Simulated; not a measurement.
A periodic model of liquid or glassy (it is in mid-quench) Ge₃₆Se₅₄: The frame is taken from the quench, at a set temperature of 942 K (mean kinetic temperature of the ramp that ends there 955 K), run with the CHGNet potential and a short-range wall. The volume is set by the preparation, not predicted. It is a model cell: composition and starting density were chosen by hand, and all elements were melted together. Levels lie close to the Fermi energy in this frame, and no moments were tried. The stretch lasted under a few ps.

```
CELL_PARAMETERS angstrom
     13.79635     0.00000     0.00000
      0.00000    13.79635     0.00000
      0.00000     0.00000    13.79635
ATOMIC_POSITIONS crystal
  Ge 0.81374 0.10501 0.59907
  Ge 0.50162 0.72950 0.22669
  Ge 0.55234 0.64829 0.94716
  Ge 0.76679 0.67485 0.58088
  Ge 0.63306 0.11443 0.58757
  Ge 0.95090 0.00534 0.02661
  Ge 0.40118 0.68964 0.39715
  Ge 0.88444 0.82842 0.25697
  Ge 0.51272 0.33603 0.98174
  Ge 0.72319 0.36817 0.61866
  Ge 0.16303 0.85412 0.75206
  Ge 0.38705 0.52280 0.09422
  Ge 0.59793 0.88702 0.40647
  Ge 0.18453 0.26373 0.10887
  Ge 0.41256 0.18141 0.42312
  Ge 0.15427 0.80163 0.58139
  Ge 0.07735 0.19154 0.74370
  Ge 0.69790 0.13833 0.17552
  Ge 0.99328 0.53744 0.34849
  Ge 0.74124 0.94708 0.80820
  Ge 0.56277 0.55959 0.63919
  Ge 0.22165 0.09607 0.98495
  Ge 0.94662 0.58697 0.64575
  Ge 0.68712 0.86141 0.08902
  Ge 0.32452 0.22146 0.62739
  Ge 0.40622 0.07651 0.17113
  Ge 0.95362 0.36177 0.21860
  Ge 0.24205 0.92632 0.25543
  Ge 0.21825 0.51084 0.47536
  Ge 0.75543 0.30684 0.32742
  Ge 0.45170 0.77139 0.67079
  Ge 0.93030 0.66285 0.95533
  Ge 0.66132 0.23800 0.87113
  Ge 0.08509 0.73670 0.11521
  Ge 0.09622 0.84002 0.41529
  Ge 0.01454 0.35855 0.89325
  Se 0.57958 0.60464 0.10409
  Se 0.14005 0.62699 0.64367
  Se 0.65690 0.07405 0.93541
  Se 0.91082 0.56956 0.80387
  Se 0.07872 0.89147 0.20305
  Se 0.13342 0.65763 0.38732
  Se 0.40955 0.59987 0.71168
  Se 0.46592 0.22967 0.85095
  Se 0.92295 0.22056 0.31613
  Se 0.01492 0.86764 0.67919
  Se 0.52286 0.38839 0.80126
  Se 0.79103 0.29331 0.77181
  Se 0.35283 0.32888 0.47776
  Se 0.54102 0.83231 0.99174
  Se 0.60569 0.28106 0.43880
  Se 0.64472 0.92765 0.65121
  Se 0.53254 0.97949 0.76498
  Se 0.14337 0.03692 0.84271
  Se 0.12710 0.41925 0.19910
  Se 0.35410 0.85759 0.81500
  Se 0.83703 0.25902 0.52264
  Se 0.08783 0.09773 0.10802
  Se 0.88491 0.04792 0.73483
  Se 0.29612 0.94553 0.06692
  Se 0.97067 0.47983 0.00740
  Se 0.17485 0.32280 0.93462
  Se 0.27651 0.88904 0.51226
  Se 0.93412 0.17200 0.94904
  Se 0.80705 0.00882 0.15970
  Se 0.44950 0.93844 0.34472
  Se 0.52942 0.39303 0.58799
  Se 0.82107 0.85159 0.92435
  Se 0.77068 0.01526 0.44462
  Se 0.29814 0.74249 0.24777
  Se 0.44871 0.55527 0.29612
  Se 0.68850 0.38622 0.01644
  Se 0.06408 0.39931 0.43605
  Se 0.28943 0.16656 0.28297
  Se 0.57986 0.01892 0.12347
  Se 0.12288 0.69456 0.95538
  Se 0.81259 0.45555 0.27069
  Se 0.92818 0.80939 0.43389
  Se 0.16720 0.15415 0.58972
  Se 0.87166 0.25095 0.08440
  Se 0.61392 0.32788 0.17849
  Se 0.36910 0.60852 0.93407
  Se 0.38182 0.24607 0.14159
  Se 0.94018 0.67511 0.18067
  Se 0.63639 0.61855 0.46244
  Se 0.68748 0.61878 0.74273
  Se 0.86098 0.50345 0.51195
  Se 0.43645 0.07318 0.56737
  Se 0.68755 0.80861 0.27185
  Se 0.04678 0.36689 0.70241
```

Computed with PBE, scalar-relativistic without spin-orbit coupling, PAW (unnamed code default set, large-core Se) (plane waves to 420 eV). Sampling: the zone centre alone; Fermi-Dirac width 0.1 eV; no spin polarisation. One k-point is coarse where levels lie close to the Fermi energy, as here: forces can move by some tenths of an eV/Å on a denser mesh.

### Question
What static pressure (without the ions' kinetic part) does the frame have on this sampling and cutoff?

### Answer
1.01 GPa

### Question
Give the DFT forces beside those of the CHGNet potential, and the mean absolute difference of the components.

### Answer

| atom | Fx | Fy | Fz | Fx CHGNet | Fy CHGNet | Fz CHGNet |
|---|---|---|---|---|---|---|
| Ge1 | -0.54 | 0.09 | -1.71 | -0.52 | 0.08 | -1.77 |
| Ge2 | -0.20 | -0.04 | -0.71 | -0.20 | -0.13 | -0.34 |
| Ge3 | -1.06 | 1.14 | -1.69 | -0.60 | 0.69 | -1.14 |
| Ge4 | 0.05 | -0.55 | -0.34 | -0.56 | -0.62 | -0.48 |
| Ge5 | -0.68 | -0.40 | -0.83 | -0.49 | -0.14 | -0.35 |
| Ge6 | -0.33 | -0.43 | 0.13 | -0.16 | -0.12 | -0.34 |
| Ge7 | -0.47 | 0.15 | 0.22 | -0.29 | 0.15 | 0.13 |
| Ge8 | 0.06 | 0.53 | 0.68 | 0.06 | 0.32 | 0.27 |
| Ge9 | -0.76 | 1.58 | 1.33 | 0.23 | 0.59 | 0.68 |
| Ge10 | 0.45 | 0.24 | 0.17 | 0.14 | 0.01 | -0.05 |
| Ge11 | 1.43 | 0.49 | 2.19 | 1.27 | 0.09 | 1.44 |
| Ge12 | 0.75 | 0.31 | -0.62 | 0.72 | 0.65 | -0.50 |
| Ge13 | 0.45 | 0.02 | 0.84 | 0.79 | 0.45 | 0.50 |
| Ge14 | -0.41 | 0.33 | -0.36 | -0.22 | 0.69 | 0.03 |
| Ge15 | 1.06 | -0.55 | -0.42 | 0.75 | -0.44 | -0.18 |
| Ge16 | -0.86 | -1.56 | 0.35 | -0.86 | -1.12 | 0.46 |
| Ge17 | 0.34 | -0.01 | -0.59 | 0.02 | 0.34 | -0.49 |
| Ge18 | -0.34 | 0.99 | 0.44 | -0.11 | 1.14 | 0.09 |
| Ge19 | 0.09 | 0.57 | 0.50 | 0.12 | -0.05 | 0.42 |
| Ge20 | 0.23 | 1.01 | 0.45 | -0.30 | 0.79 | 0.24 |
| Ge21 | 0.26 | 0.61 | -1.19 | 0.28 | 0.39 | -1.11 |
| Ge22 | 0.58 | -0.08 | 0.44 | 0.19 | -0.33 | 0.24 |
| Ge23 | 1.14 | 0.44 | -1.36 | 1.22 | 0.47 | -1.74 |
| Ge24 | 0.23 | 0.12 | -0.26 | 0.02 | -0.15 | -0.69 |
| Ge25 | 0.18 | 0.14 | 0.58 | 0.09 | -0.31 | -0.17 |
| Ge26 | 0.12 | -1.88 | -0.10 | -0.29 | -0.98 | -0.17 |
| Ge27 | 0.72 | -0.50 | -0.66 | 0.41 | -0.61 | -0.23 |
| Ge28 | 1.04 | -0.24 | -0.03 | 0.87 | -0.19 | -0.23 |
| Ge29 | -1.12 | 0.26 | 0.28 | -0.86 | -0.10 | 0.20 |
| Ge30 | -0.77 | -1.70 | 0.02 | -0.38 | -0.73 | 0.18 |
| Ge31 | -0.80 | 0.45 | 0.60 | -0.61 | 0.23 | 0.83 |
| Ge32 | 0.53 | 0.15 | 0.31 | 0.59 | 0.37 | 0.36 |
| Ge33 | 0.07 | 0.17 | 0.18 | 0.13 | 0.23 | 0.46 |
| Ge34 | 0.67 | 0.28 | 0.45 | 0.41 | -0.17 | -0.08 |
| Ge35 | 0.08 | -0.15 | -0.92 | 0.16 | 0.12 | -0.12 |
| Ge36 | -0.21 | 0.13 | -0.98 | -0.10 | -0.01 | -0.62 |
| Se37 | -0.17 | -1.20 | 1.92 | -0.22 | -0.71 | 1.23 |
| Se38 | 0.03 | -0.03 | -0.40 | -0.13 | -0.03 | -0.61 |
| Se39 | 0.36 | -0.33 | -0.49 | 0.55 | 0.19 | -0.69 |
| Se40 | -0.51 | -0.62 | 0.72 | -0.58 | -0.76 | 0.95 |
| Se41 | -1.01 | -0.02 | -0.87 | -0.51 | -0.02 | -0.05 |
| Se42 | 0.25 | -0.44 | -0.39 | 0.06 | -0.48 | -0.16 |
| Se43 | -0.18 | 0.42 | -0.39 | 0.01 | 0.45 | -0.45 |
| Se44 | 0.13 | -0.71 | -1.11 | -0.19 | -0.32 | -0.39 |
| Se45 | -0.10 | -0.03 | 0.11 | -0.19 | 0.09 | -0.16 |
| Se46 | -0.93 | 0.21 | -0.56 | -0.68 | 0.00 | -0.64 |
| Se47 | -0.41 | 0.19 | 0.39 | 0.01 | -0.09 | 0.46 |
| Se48 | 0.16 | 0.20 | -0.34 | -0.12 | 0.19 | -0.02 |
| Se49 | -0.76 | 0.67 | 0.45 | -0.73 | 0.75 | 0.14 |
| Se50 | -0.18 | -0.55 | -0.32 | 0.12 | -0.49 | -0.06 |
| Se51 | -0.10 | -0.11 | -0.39 | 0.35 | -0.47 | -0.32 |
| Se52 | -0.05 | -0.17 | -1.02 | 0.36 | -0.42 | -0.69 |
| Se53 | -1.03 | 0.04 | 0.61 | -0.39 | 0.00 | 0.52 |
| Se54 | -0.41 | -0.81 | -0.50 | -0.07 | -0.09 | -0.03 |
| Se55 | -0.80 | -0.29 | -0.02 | -0.34 | -0.34 | -0.11 |
| Se56 | 0.72 | -0.28 | -1.10 | 0.33 | -0.39 | -1.00 |
| Se57 | 0.75 | 0.09 | 0.23 | 0.25 | 0.30 | 0.19 |
| Se58 | 0.44 | 0.38 | 1.17 | 0.08 | 0.29 | 0.07 |
| Se59 | 0.78 | -0.46 | 1.02 | 0.38 | -0.42 | 0.93 |
| Se60 | 0.63 | 0.56 | 0.67 | 0.23 | 0.57 | 0.41 |
| Se61 | -0.51 | 0.46 | 0.21 | -0.12 | 0.17 | 0.07 |
| Se62 | 1.01 | -0.44 | -0.05 | 0.66 | -0.20 | 0.28 |
| Se63 | 1.44 | 0.10 | 0.22 | 0.40 | 0.10 | -0.23 |
| Se64 | -0.49 | 0.69 | -0.75 | 0.12 | -0.08 | -0.43 |
| Se65 | 1.95 | -1.20 | -0.43 | 1.30 | -0.72 | 0.11 |
| Se66 | -0.18 | 0.38 | -0.15 | -0.27 | 0.15 | -0.54 |
| Se67 | 0.22 | -0.46 | 0.10 | 0.48 | 0.34 | 0.27 |
| Se68 | 0.35 | -0.61 | 0.23 | 0.20 | -0.39 | 0.46 |
| Se69 | -0.47 | 0.43 | 0.92 | -0.64 | 0.00 | 0.89 |
| Se70 | 0.00 | 0.18 | -0.38 | 0.30 | 0.14 | 0.03 |
| Se71 | 0.09 | -0.15 | 0.17 | -0.04 | -0.25 | 0.09 |
| Se72 | -0.80 | -1.07 | 0.81 | -0.58 | -0.90 | -0.09 |
| Se73 | 1.00 | 0.13 | 0.60 | 0.77 | 0.48 | 0.15 |
| Se74 | -0.47 | -0.22 | 0.09 | -0.60 | -0.14 | 0.62 |
| Se75 | -0.65 | 0.11 | 0.11 | -0.63 | -0.15 | 0.24 |
| Se76 | -0.43 | 0.31 | -0.09 | -0.47 | 0.20 | -0.05 |
| Se77 | 0.40 | 1.31 | -0.29 | -0.02 | 0.96 | -0.28 |
| Se78 | -1.19 | -0.01 | -0.14 | -0.44 | -0.15 | -0.20 |
| Se79 | -0.53 | -0.17 | 0.10 | -0.02 | 0.01 | 0.14 |
| Se80 | -0.34 | 0.16 | 0.27 | -0.39 | 0.29 | 0.60 |
| Se81 | 0.70 | 0.39 | -0.77 | 0.38 | 0.18 | -0.48 |
| Se82 | 0.40 | -0.06 | 0.88 | 0.28 | -0.31 | 0.76 |
| Se83 | 0.23 | 1.11 | -0.35 | 0.03 | 0.65 | -0.34 |
| Se84 | -0.58 | -0.85 | -0.38 | -0.53 | -0.36 | 0.18 |
| Se85 | -0.53 | 0.21 | 1.35 | -0.11 | 0.15 | 1.57 |
| Se86 | -0.03 | -0.12 | -0.44 | -0.05 | -0.01 | -0.34 |
| Se87 | -0.20 | 0.70 | 0.62 | -0.12 | 0.67 | 0.52 |
| Se88 | -0.05 | 0.37 | 0.07 | -0.18 | 0.57 | -0.08 |
| Se89 | 0.22 | -0.58 | -0.27 | -0.02 | -0.55 | -0.04 |
| Se90 | -0.18 | 0.10 | 0.96 | -0.19 | -0.20 | 0.90 |
(forces in eV/Å)
Mean absolute difference 0.267 eV/Å against an r.m.s. DFT component of 0.65 eV/Å.
